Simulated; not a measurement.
**(Pb,Sn)Se: Pb₇SnSe₈**

A 16-atom cell of (Pb,Sn)Se started in the rock salt structure, site fractions Pb 0.875, Sn 0.125, short-range order -0.14 among the nearest mixed sites of the first mixed sublattice (0 is random, a negative value favours unlike neighbours), space group P1 at the end.

The mixing enthalpy is taken against the end members in the rock salt type (which need not be the stable form of SnSe), relaxed in the same cell and mesh, with SnSe held in the symmetric form, which may not be a minimum.

Methods: PBE (plane waves to 420 eV, PAW); PBE with spin-orbit coupling (plane waves to 420 eV, PAW). Geometries and values that name no level are of the first. Values not marked SOC have no spin–orbit coupling. Its k-point mesh 4×4×4, Fermi–Dirac width 0.01 eV.

- volume per atom = 29.81 Å³
- Pb–Se bonds (within 1.22 times the sum of covalent radii) = 3.106 Å on average, from 3.077 to 3.171 (42)
- Se–Sn bonds (within 1.22 times the sum of covalent radii) = 3.066 Å on average, from 3.026 to 3.107 (6)
- mixing enthalpy per site of the mixed sublattice = 5 meV
- departure of the mean lattice parameter from Vegard's line = under 0.15 %, inside the noise of the relaxations
- PBE gap over the mesh and listed points off it = 0.07 eV
- PBE+SOC gap over the mesh and listed points off it = closed or nearly so

```
CELL_PARAMETERS angstrom
      0.00064     6.20165     6.20207
      6.20137     0.00092     6.20179
      6.20125     6.20125     0.00104
ATOMIC_POSITIONS crystal
  Pb 0.99816 0.00004 0.00221
  Sn 0.99963 0.99738 0.50224
  Pb 0.00061 0.49988 0.99797
  Pb 0.99913 0.50003 0.49869
  Pb 0.49987 0.00078 0.00024
  Pb 0.50065 0.00021 0.49953
  Pb 0.49919 0.49860 0.00075
  Pb 0.49781 0.49977 0.50071
  Se 0.24924 0.24871 0.25200
  Se 0.25051 0.25085 0.75033
  Se 0.24681 0.75285 0.25416
  Se 0.24747 0.75285 0.74732
  Se 0.75275 0.24757 0.25305
  Se 0.75226 0.24707 0.74908
  Se 0.75044 0.75099 0.25017
  Se 0.75500 0.75409 0.74607
```
